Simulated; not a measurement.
## (KTaO3)4/(NaNbO3)4 cubic perovskite (001) superlattice on KTaO3 (NaNbO3 held in this type, which need not be the stable form; untilted, as the cell's symmetry holds it, where a distortion can lie lower)

A (001) superlattice of 4 unit cells of KTaO3 and 4 of NaNbO3 (both in the cubic perovskite type), in-plane lattice that of KTaO3; the cell holds K4O24Ta4Na4Nb4 (NaNbO3 held in this type, which need not be the stable form; untilted, as the cell's symmetry holds it, where a distortion can lie lower). Offsets are the edge of NaNbO3 less that of KTaO3.

Values marked by level come from PBE (plane waves to 420 eV, PAW); HSE06 (plane waves to 420 eV, PAW). Geometries and values that name no level are of the first. Scalar-relativistic, without spin–orbit coupling; the runs are not spin-polarised; PBE gaps are too small against experiment. Its k-point mesh 6×6×1, Fermi–Dirac width 0.01 eV. HSE06 ran on meshes of its own (5×5×5); its edges and gaps are taken over the mesh and over extra points off it, mostly where PBE has its edges.

period: 31.94 Å
in-plane lattice vector: 4.025 Å
strain of bulk NaNbO3 held on this lattice, in plane and along the normal: +1.22 %, then -0.42 %
PBE gap of the superlattice over the mesh and listed points off it: 1.55 eV
valence offset, NaNbO3 less KTaO3 (PBE): +0.11 eV
valence offset, NaNbO3 less KTaO3 (HSE06 edges on the PBE line-up): +0.17 eV
conduction offset, NaNbO3 less KTaO3 (HSE06 edges on the PBE line-up): -0.47 eV
alignment (HSE06 edges on the PBE line-up): type I (straddling)

```xyz
40
Lattice="4.0246 0.0000 0.0000 0.0000 4.0246 0.0000 0.0000 0.0000 31.9375" Properties=species:S:1:pos:R:3 pbc="T T T"
K      0.0000     0.0000    -0.0392
O      2.0123     2.0123    -0.0203
Ta     2.0123     2.0123     1.9923
O      2.0123     0.0000     1.9899
O      0.0000     2.0123     1.9899
K      0.0000     0.0000     4.0038
O      2.0123     2.0123     4.0053
Ta     2.0123     2.0123     6.0176
O      2.0123     0.0000     6.0176
O      0.0000     2.0123     6.0176
K      0.0000     0.0000     8.0304
O      2.0123     2.0123     8.0301
Ta     2.0123     2.0123    10.0425
O      2.0123     0.0000    10.0437
O      0.0000     2.0123    10.0437
K      0.0000     0.0000    12.0637
O      2.0123     2.0123    12.0549
Ta     2.0123     2.0123    14.0704
O      2.0123     0.0000    14.0949
O      0.0000     2.0123    14.0949
Na     0.0000     0.0000    16.0705
O      2.0123     2.0123    16.0486
Nb     2.0123     2.0123    18.0267
O      2.0123     0.0000    18.0286
O      0.0000     2.0123    18.0286
Na     0.0000     0.0000    20.0104
O      2.0123     2.0123    20.0067
Nb     2.0123     2.0123    21.9861
O      2.0123     0.0000    21.9865
O      0.0000     2.0123    21.9865
Na     0.0000     0.0000    23.9685
O      2.0123     2.0123    23.9666
Nb     2.0123     2.0123    25.9459
O      2.0123     0.0000    25.9461
O      0.0000     2.0123    25.9461
Na     0.0000     0.0000    27.9239
O      2.0123     2.0123    27.9258
Nb     2.0123     2.0123    29.9008
O      2.0123     0.0000    29.8748
O      0.0000     2.0123    29.8748
```
